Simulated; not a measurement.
```
CELL_PARAMETERS angstrom
      3.40295     5.89523     0.00606
      3.40393    -5.89580    -0.00002
     -1.70673    -0.98540    -5.70430
ATOMIC_POSITIONS crystal
  Y  0.50000 0.25000 0.50000
  Y  0.50000 0.75000 0.50000
  Sc 0.00000 0.25000 0.50000
  Sc 0.00000 0.75000 0.50000
  Cu 0.00000 0.50000 0.00000
  Cu 0.00000 0.00000 0.00000
  Cu 0.50000 0.50000 0.00000
  Cu 0.50000 0.00000 0.00000
  O  0.09165 0.04583 0.32103
  O  0.09165 0.54583 0.32103
  O  0.62367 0.06184 0.32067
  O  0.62367 0.56184 0.32067
  O  0.90835 0.45417 0.67897
  O  0.90835 0.95417 0.67897
  O  0.37633 0.43816 0.67933
  O  0.37633 0.93816 0.67933
```

Methods: PBE (plane waves to 420 eV, PAW); HSE06 (plane waves to 420 eV, PAW). Geometries and values that name no level are of the first. No spin–orbit coupling; PBE gaps are too small against experiment. Its k-point mesh 5×4×4, Fermi–Dirac width 0.01 eV. HSE06 ran on meshes of its own (3×3×3); its edges and gaps are taken over the mesh and over extra points off it, mostly where PBE has its edges.

Q: Give the composition and order of this alloy cell, and its volume, bond lengths and gap.

A: A 16-atom cell of Cu(Sc,Y)O2 started in the delafossite structure, site fractions Sc 0.500, Y 0.500, short-range order -0.33 in the first shell of the mixed sites (0 is random, a negative value favours unlike neighbours), space group P2/m at the end, an ordered arrangement that its symmetry holds.
* **volume per atom**: 14.30 Å³
* **O–Y bonds**: 2.272 Å on average, from 2.262 to 2.293 (12)
* **Cu–Y bonds**: 3.463 Å on average, from 3.459 to 3.464 (12)
* **O–Sc bonds**: 2.160 Å on average, from 2.126 to 2.177 (12)
* **Cu–Sc bonds**: 3.463 Å on average, from 3.459 to 3.464 (12)
* **PBE gap over the mesh and listed points off it**: 2.32 eV
* **HSE06 gap (3×3×3 mesh)**: 3.58 eV
